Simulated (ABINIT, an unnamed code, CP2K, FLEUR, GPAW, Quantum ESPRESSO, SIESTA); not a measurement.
## BN (P6_3mc, 4 atoms in the cell) computed with different codes at matched settings

Self-consistent single point, at a second geometry (lattice scaled by 0.98). First geometry:

```xyz
4
Lattice="2.5131 0.0000 0.0000 -1.2565 2.1764 0.0000 0.0000 0.0000 4.1592" Properties=species:S:1:pos:R:3 pbc="T T T"
B      1.2565     0.7255     4.1581
B      0.0000     1.4509     2.0784
N      1.2565     0.7255     2.6007
N      0.0000     1.4509     0.5211
```

Shared settings, as the unnamed code writes them: kpoints.mp_grid.grid = 10 10 6; scf.occupations.method = fermi_dirac; scf.occupations.width = 0.05 eV. Potentials and cutoffs stand in the table.

```csv
code,model,ΔF from the first geometry (meV/atom),pressure (GPa),largest force (eV/Å),cutoff
FLEUR,"PBE, all-electron FLAPW (FLEUR), scalar-relativistic valence",76.7,–,0.079,Kmax 4.5 1/bohr
Quantum ESPRESSO,"PBE, SSSP 1.1.2 efficiency (PBE) pseudopotentials",68.1,47.94,0.070,45 Ry
GPAW,"PBE, GPAW PAW datasets PBE (gpaw-data 1.0.1)",71.2,–,0.076,950 eV
ABINIT,"PBE, PAW (JTH v2.0 PBE PAW)",70.9,49.42,0.079,26 Ha
CP2K,"PBE, GPW, DZVP-MOLOPT-SR-GTH basis, GTH-PBE potentials (GTH_POTENTIALS)",73.1,50.73,–,grid 400 Ry
unnamed code,"PBE, default PAW files",70.6,48.33,0.075,default
SIESTA,"GGA PBE, numerical atomic orbitals DZP, PseudoDojo PBE standard norm-conserving potentials (rewritten from UPF to PSML)",72.8,50.72,0.113,grid 300 Ry
```

For the unnamed code (by 1.0 GPa) the energy change implies a higher mean pressure, against the two pressures, than for the other programs: a sign of finite-basis (Pulay) stress.

A dash marks a value that a program does not give, or that is left out as unsure.

The spread over the programs that give each value: ΔF from the first geometry within 8.6 meV/atom; pressure within 2.79 GPa; largest force within 0.043 eV/Å.

CP2K and SIESTA use small atom-centred bases, whose incompleteness enters pressures, forces and empty levels differently from a plane-wave cutoff. FLEUR treats all electrons, but the usual bases taken here (sphere radii, linearisation, local orbitals, empty states) were not tested for convergence, so the values are no reference for the others. The unnamed code's pressure is given at a fixed set of plane waves, as the other plane-wave codes print theirs; with its correction for the finite basis it is 49.41 GPa (the shift of 1.08 GPa shows how far the cutoff is from converged). The pressure of GPAW is left out: its cutoff lies under the one at which its stress was checked. In the pressure, ABINIT (by 1.09), CP2K (by 2.40) and SIESTA (by 2.39) lie more than 1 GPa from the median of the plane-wave programs.

This mesh misses zone-boundary points where a band edge of such crystals can lie, so no gaps are given.

The starting cell comes from a database of computed structures (which also holds hypothetical and non-ambient phases and stackings), without a prior relaxation at this level. Its lattice was rescaled by a random factor within 2.5 % of one. For this run, on top of that: lattice scaled by 0.98.

Keys are those of the unnamed code.
